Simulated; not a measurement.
Terminations of the (111) surface of fcc Au, measured from the surface 'clean 1x1'. Atoms come from or go to: Au: fcc Au, Cu: fcc Cu, Ga: alpha gallium, Ge: germanium, Mn: fcc-type Mn, layered antiferromagnet, Pb: fcc Pb, Pt: fcc Pt, Re: hcp Re, Sc: hcp Sc, Se: trigonal Se, Si: silicon, V: bcc V, Zr: hcp Zr. ΔE is the energy of forming the row's surface from that one (negative: more stable at these reservoirs); the vacuum level's shift is aligned on the shared bottom. No zero-point or thermal terms. These are constructed structures in small cells; real faces may alloy, dewet or reconstruct in larger ones, and not all known structures of the face are among them. Slabs of about 12 Å with all that they carry, Fermi-Dirac smearing of 0.1 eV. Bottom of the slabs: a bare face, its two planes held. Relaxed from the named starts with such symmetry as they have, on meshes of like density; energies extrapolated to zero smearing; no spin-orbit coupling, no U. Spin-polarised runs, if any, are marked in brackets, and their order is one that fits the cell; the others ran without spin. A dash marks a value that is undefined for that row (no clear gap, or no work function of a gapped slab) or was not read reliably on its mesh.

All values below come from PBE (plane waves to 420 eV, PAW).

```csv
surface,atoms added per 1x1,ΔE per 1x1 (eV),shift of the vacuum level (eV),work function (eV)
"a layer of Mn in place of the third plane [spin, 4.0 μB a cell]","-1 Au, +1 Mn",0.10,-0.10,5.12
"(√3x√3)R30° layer of Pb, one a cell, on the site that continues the host's stacking",+0.333 Pb,?,-1.63,3.54
a layer of Re in place of the third plane,"-1 Au, +1 Re",?,-0.27,4.87
a layer of Zr in place of the second plane,"-1 Au, +1 Zr",-0.64,-1.07,4.08
a pseudomorphic layer of Cu in the host's stacking,+1 Cu,0.46,-0.71,4.44
a pseudomorphic layer of Ge in the host's stacking,+1 Ge,?,-1.05,4.15
a pseudomorphic layer of Ga in the other hollow,+1 Ga,-0.26,-0.88,4.31
a layer of Si in place of the third plane,"-1 Au, +1 Si",?,-0.16,5.04
"a pseudomorphic layer of V in the host's stacking [spin, 2.0 μB a cell]",+1 V,1.25,-0.70,4.47
a pseudomorphic layer of Pt in the host's stacking,+1 Pt,0.46,0.59,5.76
"p(2x2) layer of Se, one a cell, on the site that continues the host's stacking",+0.25 Se,?,-0.16,5.03
a layer of Sc in place of the third plane,"-1 Au, +1 Sc",-0.84,-0.12,5.08
```

### Question
Some entries are withheld; supply them.

### Answer

- (√3x√3)R30° layer of Pb, one a cell, on the site that continues the host's stacking, ΔE per 1x1 (eV): -0.08
- a layer of Re in place of the third plane, ΔE per 1x1 (eV): 1.15
- a pseudomorphic layer of Ge in the host's stacking, ΔE per 1x1 (eV): -0.01
- a layer of Si in place of the third plane, ΔE per 1x1 (eV): 0.36
- p(2x2) layer of Se, one a cell, on the site that continues the host's stacking, ΔE per 1x1 (eV): -0.16
